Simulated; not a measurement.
**ZnO, carrier doping**

Consider ZnO in the wurtzite structure (space group P6_3mc, No. 186; a = 3.280 Å, c = 5.293 Å).

Carriers are added at fixed cell with a uniform background, and the atoms are relaxed within it; the Fermi–Dirac width is that of 300 K.

Method: PBE (PAW; 420 eV plane waves; scalar-relativistic without spin-orbit coupling).

Notes on the quantities. Fermi level from band edge: Fermi level relative to the doped band's edge (positive inside the band; to 0.05 eV).

```json
[
 {"variant": "undoped", "gap between the host's bands": "0.74 eV", "Fermi level from band edge": "–"},
 {"variant": "electrons 1.0×10^21 cm⁻³", "gap between the host's bands": "0.72 eV", "Fermi level from band edge": "+1.15 eV"},
 {"variant": "electrons 5.0×10^21 cm⁻³", "gap between the host's bands": "0.61 eV", "Fermi level from band edge": "+2.40 eV"},
 {"variant": "electrons 7.0×10^21 cm⁻³", "gap between the host's bands": "0.56 eV", "Fermi level from band edge": "+2.70 eV"},
 {"variant": "electrons 1.0×10^22 cm⁻³", "gap between the host's bands": "?", "Fermi level from band edge": "?"},
 {"variant": "holes 1.0×10^21 cm⁻³", "gap between the host's bands": "0.79 eV", "Fermi level from band edge": "+0.10 eV"},
 {"variant": "holes 5.0×10^21 cm⁻³", "gap between the host's bands": "0.95 eV", "Fermi level from band edge": "+0.25 eV"},
 {"variant": "holes 7.0×10^21 cm⁻³", "gap between the host's bands": "1.03 eV", "Fermi level from band edge": "+0.30 eV"},
 {"variant": "holes 1.0×10^22 cm⁻³", "gap between the host's bands": "1.15 eV", "Fermi level from band edge": "+0.40 eV"}
]
```

Some entries are withheld; estimate them.


- electrons 1.0×10^22 cm⁻³, gap between the host's bands: 0.49 eV
- electrons 1.0×10^22 cm⁻³, Fermi level from band edge: +3.15 eV

Charged cell with a jellium background: band edges are those of the host's band count, energies are not comparable with the neutral cell, and many-body gap narrowing is missing. Stability against distortions was not tested. All runs are without spin polarisation, so magnetic states, which heavy hole doping can favour in oxides, were not tried.
